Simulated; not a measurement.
Consider a periodic stack without vacuum, tetragonal indium (1 0 1) on zinc-blende InAs (1 1 0) (film strained to the substrate, started from cuts of the bulks and a machine-learned relaxation; slabs As18In18 and In32): substrate slab As18In18, film In32, surface cells [[0, 3], [-1, 0]] and [[8, 4], [0, 1]], film strained by -1.5 and +3.6 %, outermost planes AsIn/AsIn and In/In as cut. Its start:

```yaml
crystal:
  lattice:
    - [13.12182, 0.00000, -0.00198]
    - [0.00000, 6.18568, -0.00873]
    - [0.72528, -2.09657, 24.72635]
  atoms:
    - { symbol: As, position: [0.41875, 0.77506, 0.05183] }
    - { symbol: As, position: [0.74859, 0.76751, 0.05432] }
    - { symbol: As, position: [0.07222, 0.77130, 0.05348] }
    - { symbol: As, position: [0.24094, 0.29079, 0.14139] }
    - { symbol: As, position: [0.57506, 0.28409, 0.14629] }
    - { symbol: As, position: [0.90782, 0.28232, 0.14968] }
    - { symbol: As, position: [0.07207, 0.81859, 0.23351] }
    - { symbol: As, position: [0.40198, 0.81629, 0.23057] }
    - { symbol: As, position: [0.73688, 0.81431, 0.23372] }
    - { symbol: As, position: [0.90061, 0.34987, 0.32501] }
    - { symbol: As, position: [0.23032, 0.34950, 0.32186] }
    - { symbol: As, position: [0.56574, 0.34736, 0.32202] }
    - { symbol: As, position: [0.72736, 0.88153, 0.40997] }
    - { symbol: As, position: [0.06127, 0.88754, 0.41462] }
    - { symbol: As, position: [0.39400, 0.87830, 0.40661] }
    - { symbol: As, position: [0.55377, 0.42523, 0.49976] }
    - { symbol: As, position: [0.88460, 0.43039, 0.50274] }
    - { symbol: As, position: [0.23123, 0.42446, 0.50017] }
    - { symbol: In, position: [0.07591, 0.03288, 0.14416] }
    - { symbol: In, position: [0.40724, 0.03594, 0.14232] }
    - { symbol: In, position: [0.74117, 0.03020, 0.14531] }
    - { symbol: In, position: [0.24545, 0.55156, 0.06271] }
    - { symbol: In, position: [0.58189, 0.52530, 0.06445] }
    - { symbol: In, position: [0.91031, 0.51652, 0.06685] }
    - { symbol: In, position: [0.73396, 0.10118, 0.32102] }
    - { symbol: In, position: [0.06562, 0.09341, 0.32347] }
    - { symbol: In, position: [0.39753, 0.10199, 0.31804] }
    - { symbol: In, position: [0.90551, 0.57189, 0.23706] }
    - { symbol: In, position: [0.23670, 0.56186, 0.23220] }
    - { symbol: In, position: [0.56858, 0.56932, 0.23433] }
    - { symbol: In, position: [0.39346, 0.15682, 0.49235] }
    - { symbol: In, position: [0.72019, 0.16991, 0.49423] }
    - { symbol: In, position: [0.05707, 0.19615, 0.49500] }
    - { symbol: In, position: [0.56079, 0.63077, 0.40929] }
    - { symbol: In, position: [0.89476, 0.63323, 0.41263] }
    - { symbol: In, position: [0.22692, 0.62968, 0.41004] }
    - { symbol: In, position: [0.15808, 0.01230, 0.61523] }
    - { symbol: In, position: [0.27551, 0.56516, 0.60708] }
    - { symbol: In, position: [0.40953, 0.99279, 0.61218] }
    - { symbol: In, position: [0.53538, 0.55931, 0.60664] }
    - { symbol: In, position: [0.66374, 0.00630, 0.61271] }
    - { symbol: In, position: [0.79101, 0.56534, 0.60867] }
    - { symbol: In, position: [0.91535, 0.02629, 0.61874] }
    - { symbol: In, position: [0.02376, 0.59668, 0.62040] }
    - { symbol: In, position: [0.15659, 0.74754, 0.72783] }
    - { symbol: In, position: [0.28220, 0.25518, 0.70904] }
    - { symbol: In, position: [0.40563, 0.75227, 0.72543] }
    - { symbol: In, position: [0.53392, 0.25382, 0.71006] }
    - { symbol: In, position: [0.65581, 0.74555, 0.72468] }
    - { symbol: In, position: [0.77502, 0.25352, 0.71295] }
    - { symbol: In, position: [0.90028, 0.74706, 0.72959] }
    - { symbol: In, position: [0.02764, 0.25501, 0.71498] }
    - { symbol: In, position: [0.14349, 0.47774, 0.83158] }
    - { symbol: In, position: [0.27389, 0.01721, 0.82944] }
    - { symbol: In, position: [0.40546, 0.47291, 0.82856] }
    - { symbol: In, position: [0.52950, 0.01745, 0.83680] }
    - { symbol: In, position: [0.64763, 0.48641, 0.83653] }
    - { symbol: In, position: [0.77125, 0.01565, 0.84166] }
    - { symbol: In, position: [0.89764, 0.48094, 0.83672] }
    - { symbol: In, position: [0.01857, 0.01489, 0.84028] }
    - { symbol: In, position: [0.15415, 0.21280, 0.94400] }
    - { symbol: In, position: [0.27398, 0.70571, 0.92021] }
    - { symbol: In, position: [0.38409, 0.21828, 0.94111] }
    - { symbol: In, position: [0.50599, 0.72291, 0.94205] }
    - { symbol: In, position: [0.63683, 0.20473, 0.94469] }
    - { symbol: In, position: [0.76680, 0.70315, 0.94327] }
    - { symbol: In, position: [0.89336, 0.21194, 0.94483] }
    - { symbol: In, position: [0.02698, 0.71214, 0.94274] }
```

The start was prepared with a machine-learned potential, and the result is one local minimum, with the in-plane cell held and forces under 0.04 eV/Å; the film can end far from its bulk form.

Computed with PBE (plane waves to 420 eV, PAW). Spin–orbit coupling is left out; the runs are not spin-polarised; PBE gaps are too small against experiment. Its k-point mesh 2×4×1, Fermi–Dirac width 0.05 eV.

**Question.** Predict the relaxed stack's period normal to the interface, the heights between the nearest atoms of the two slabs at both interfaces, and the number and mean length of the In–In and As–In contacts across them (within 1.22 times the sum of covalent radii).

**Answer.** The period is 24.39 Å. The heights between the nearest atoms of the two slabs at the two interfaces is 2.37 and 2.39 Å. The In–In contacts across the interfaces within 1.22 times the sum of covalent radii is 8, mean 3.10 Å. The As–In contacts across the interfaces within 1.22 times the sum of covalent radii is 7, mean 2.88 Å.
